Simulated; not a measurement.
zinc blende BeTe, (110) cell, strained to Si (held in plane at the lattice of Si): strain -3.39 and -3.47 % in plane, +1.89 % along the normal after relaxing.

```xyz
4
Lattice="3.8690 0.0000 0.0000 0.0000 5.4673 0.0000 0.0000 0.0000 4.0808" Properties=species:S:1:pos:R:3 pbc="T T T"
Be     0.0000    -0.0206     0.0000
Te     1.9345     1.3874     0.0000
Be     1.9345     2.7131     2.0404
Te     0.0000     4.1211     2.0404
```

Values marked by level come from PBE (plane waves to 420 eV, PAW); r2SCAN (plane waves to 500 eV, PAW); PBE with spin-orbit coupling (plane waves to 420 eV, PAW); HSE06 (plane waves to 420 eV, PAW). Geometries and values that name no level are of the first. Values not marked SOC have no spin–orbit coupling. Its k-point mesh 8×6×8, Fermi–Dirac width 0.01 eV. HSE06 ran on meshes of its own (5×4×5); its edges and gaps are taken over the mesh and over extra points off it, mostly where PBE has its edges.

All levels ran on one geometry.

```json
[
 {"level": "PBE", "mesh": "8×6×8", "gap (eV)": "1.44", "valence edge over the mean potential (eV)": "1.48", "conduction edge (eV)": "2.92"},
 {"level": "r2SCAN", "mesh": "8×6×8", "gap (eV)": "1.75", "valence edge over the mean potential (eV)": "1.34", "conduction edge (eV)": "3.09"},
 {"level": "HSE06", "mesh": "5×4×5", "gap (eV)": "2.09", "valence edge over the mean potential (eV)": "1.04", "conduction edge (eV)": "3.13"},
 {"level": "PBE+SOC", "mesh": "8×6×8", "gap (eV)": "1.19", "valence edge over the mean potential (eV)": "1.74", "conduction edge (eV)": "2.92"}
]
```
